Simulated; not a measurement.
## Effect of strain tensor (xx, yy, zz, yz, xz, xy) = (−0.11, −0.12, +0.46, +0.36, −0.33, +1.32) % on Zr

The reference is Zr in the hcp (Mg type) structure (space group P6_3/mmc, No. 194; a = 3.2313 Å, c = 5.1730 Å). Axes: x lies along a and z along c of the hexagonal cell.

Now apply this change: strain tensor (xx, yy, zz, yz, xz, xy) = (−0.11, −0.12, +0.46, +0.36, −0.33, +1.32) %, atoms relaxed at fixed cell.

Computed with plane-wave PAW DFT at the PBE level (unnamed code 420 eV), no SOC. Settings: 17×17×9 k-points, 0.05 eV Fermi–Dirac smearing.

The volume per atom goes up by 0.05 Å³ to 23.44 Å³ and the space group becomes P-1 (No. 2) (base: P6_3/mmc (No. 194)). The shortest interatomic distance decreases by 0.004 Å to 3.185 Å and the energy increases by 2.4 meV/atom. The pressure (mean of the normal stresses, compression positive) goes from zero to -0.2 GPa and the band gap stays zero. The largest internal atomic displacement amounts to 0.022 Å and the stress (xx, yy, zz, yz, xz, xy; compression positive) amounts to (-0.1, 0.0, -0.6, -0.2, 0.2, -1.0) GPa (rough).

Without a gap, meshes like the base's 17×17×9 leave anisotropic stresses uncertain by several tenths of a GPa, and small strain energies with them. No phonon test of stability was made. The final runs are not spin-polarised.
